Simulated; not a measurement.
Consider a (001) superlattice of 4 unit cells of SrTiO3 and 4 of PbTiO3 (both in the cubic perovskite type), in-plane lattice that of LaAlO3 strained by +2 %; the cell holds Sr4O24Ti8Pb4 (PbTiO3 held in this type, which need not be the stable form; untilted and non-polar, as the cell's symmetry holds it, where a distortion can lie lower). Offsets are the edge of PbTiO3 less that of SrTiO3.

Level of theory: PBE (plane waves to 420 eV, PAW). Spin–orbit coupling is left out; the runs are not spin-polarised; with elements this heavy it can move edges by tenths of an eV. Its k-point mesh 6×6×1, Fermi–Dirac width 0.01 eV.

Question: Predict its period, gap and band alignment.

Answer: The period is 32.02 Å and the in-plane lattice vector comes out as 3.889 Å. The strain of bulk SrTiO3 held on this lattice, in plane and along the normal comes out as -1.22 %, then +0.81 %, the strain of bulk PbTiO3 held on this lattice, in plane and along the normal comes out as -1.96 %, then +1.78 % and the PBE gap of the superlattice over the mesh and listed points off it is 1.63 eV. The valence offset, PbTiO3 less SrTiO3 (PBE) comes out as +0.32 eV. The conduction offset, PbTiO3 less SrTiO3 (PBE) is +0.02 eV.
